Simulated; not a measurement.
Functionals compared on F on the 1x1 (110) surface of 3C silicon carbide (cut with top plane C + Si), one in a 2x2 cell, started at the site 'bridge C-Si (span 3.9 Å)', in the program (plane waves, PAW). The structure was relaxed with PBE; the other rows are single points on it, each with its references at the same level. Cutoff 420 eV (500 eV for r2SCAN).

Model: 49-atom slab, 7.7 Å thick at the start under the adsorbate (thin: gaps and levels are the slab's own), 3x3x1 mesh, Fermi-Dirac 0.01 eV, dipole correction, 24 atoms held, the rest relaxed; no symmetry held; spin-polarised, ending with about 1.0 μB a cell; orders that need a larger cell were not tried, no spin-orbit, no U, no dispersion correction. At the end it is bonded to Si. In PBE it is, or lies within 0.03 eV of, the lowest of the starts that converged. These notes are the PBE run's. RPBE: The program's check for a lower electronic state was not made. r2SCAN: The program's check for a lower electronic state was not made. Adsorption energies are against ½ F2(g). A negative adsorption energy means that the adsorbate is more stable on the surface than in its reference.

```csv
functional,adsorption energy (eV),magnetic moment of the cell (μB),rough cost of the single point
PBE,-4.15,1.00,–
RPBE,-4.03,1.00,about 6 core-minutes (a rough figure)
r2SCAN,-4.59,1.00,about 10 core-minutes (a rough figure)
```

The program is an electronic-structure code.
